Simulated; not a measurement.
Cubic perovskite TlMnCl3 was calculated with r²SCAN-D4 (plane waves, PAW).

Settings: plane-wave cutoff 560 eV, 8×8×8 k mesh, Fermi–Dirac smearing 0.01 eV, ferromagnetic order (one Mn per cell, 5 μB per cell), scalar-relativistic PAW data made under PBE.

Computed at the level's own relaxed cell.

**Question.** Predict the bulk modulus, equilibrium volume per atom, lattice parameter a, smallest direct gap on the k points sampled and direct gap at Γ.

**Answer.** 
- bulk modulus: 41.5 GPa
- equilibrium volume per atom: 24.98 Å³/atom
- lattice parameter a: 4.999 Å
- smallest direct gap on the k points sampled: 2.86 eV
- direct gap at Γ: 4.78 eV

Note: the magnetic order was assumed, not searched for or taken from measurement; the relaxation could not lower the start's symmetry, so the cell can be a saddle point above a distorted one.

Spin–orbit coupling is not included; with these elements it can move the gap by several tenths of an eV or more.

Static lattice: no zero-point or thermal effects.

It cost very roughly 9 core-minutes of CPU time.

The program is a quantum-chemistry and plane-wave code.
